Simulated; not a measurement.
Data:

End structure of one O on a slab of composition YC (8 atoms a cell, 7.5 Å from the lowest to the highest atom), a constructed model, named by its composition alone, at the in-plane lattice given, started with O 1.9 Å from Y:

```xyz
9
Lattice="3.5581 0.0000 0.0000 -3.5581 3.5581 0.0000 0.0000 0.0000 26.5000" Properties=species:S:1:pos:R:3 pbc="T T T"
C      0.0000     0.0000    10.5160
C     -1.7791     1.7791     8.0000
C     -0.0574    -0.0039    15.5666
C     -1.7555     1.7819    13.1512
Y      0.0000     0.0000     8.0000
Y     -1.7791     1.7791    10.5160
Y     -0.0013     0.0008    13.0453
Y     -1.8061     1.7736    15.5521
O     -0.8077     3.5505    16.6754
```

Set-up: 9 atoms; mesh 12x8x1; 0.1 eV smearing; dipole correction on; 4 atoms held, the rest relaxed; no symmetry held; no spin, no spin-orbit, no U, no dispersion correction.

Negative values mean binding.

Question: Estimate the work function of the top face that PBE returns for this input.

Answer: 4.00 eV

Question: By how much does the vacuum step (top vacuum level less the bottom one) change from that of the same slab when clean, as PBE returns for this input?

Answer: 0.30 eV

Question: What adsorption energy against ½ O2(g) does PBE give?

Answer: -369 kJ/mol
